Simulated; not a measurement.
# What tensor shear ε_xz = +0.29 % does to ZrSe2

Start from ZrSe$_{2}$ in the CdI2 type structure (space group P-3m1, No. 164; a = 3.735 Å, c = 6.032 Å; layered, stacked along the Cartesian z axis). Axes: x lies along a and z along c of the hexagonal cell.

One thing is altered: a pure shear with ε_xz = ε_zx = 0.0029, atoms relaxed at fixed cell.

All numbers come from DFT with PBE-D3(BJ), PAW potentials and a 420 eV plane-wave cutoff, no SOC. Γ-centred 14×14×8 mesh, Fermi–Dirac width 0.05 eV.

The volume per atom stays 24.29 Å³ and the space group goes from P-3m1 (No. 164) to P-1 (No. 2). The shortest interatomic distance stays 2.684 Å and the energy hardly moves. The pressure (mean of the normal stresses, compression positive) stays 0.0 GPa and the band gap is still zero. The valley order (the lowest conduction-band minima on the path, energy above the VBM, named in the base's zone) amounts to L (1/2, 0, 1/2) 0.01 eV; L (0, 1/2, 1/2) 0.02 eV; L (1/2, 1/2, 1/2) 0.02 eV; M (1/2, 0, 0) 0.26 eV and the stress (xx, yy, zz, yz, xz, xy; compression positive) is (0.0, 0.0, 0.0, 0.0, -0.1, 0.0) GPa (rough).

Without a gap, meshes like the base's 14×14×8 leave anisotropic stresses uncertain by several tenths of a GPa, and small strain energies with them. The cells carry an imposed strain or load. Whether these cells are dynamically stable was not tested. The final runs are not spin-polarised. Gaps under 0.05 eV, about the width of the smearing, are given as zero. The zero or small gap of ZrSe2 can change with the level of theory.
